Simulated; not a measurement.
# ZnSnP2, pressure series

Consider ZnSnP₂ in the chalcopyrite structure (space group I-42d, No. 122; a = 5.702 Å, c = 11.436 Å).

Cell and atoms are relaxed at each pressure.

Levels (PAW): PBE (420 eV, no SOC); r2SCAN (500 eV, spin-orbit coupling left out).

The base cell above is that of PBE; each level relaxes its own structures.

```csv
case,"volume per atom, PBE","volume per atom, r2SCAN"
pressure −2 GPa,24.03 Å³,23.27 Å³
pressure −1 GPa,23.62 Å³,22.92 Å³
pressure 1.8 GPa,22.64 Å³,22.08 Å³
pressure 4.2 GPa,21.96 Å³,21.48 Å³
pressure 9 GPa,20.86 Å³,20.49 Å³
pressure 18 GPa,19.36 Å³,19.11 Å³
pressure 30 GPa,17.96 Å³,17.79 Å³
pressure 45 GPa,16.72 Å³,16.60 Å³
pressure 60 GPa,15.78 Å³,15.70 Å³
```

PBE lies above r2SCAN in every row, by 0.08 Å³ to 0.76 Å³. They put the cases in the same order.

Load acts through the strain it causes; cell and atoms are relaxed under it. Stability against distortions was not tested. Competing high-pressure phases were not computed.
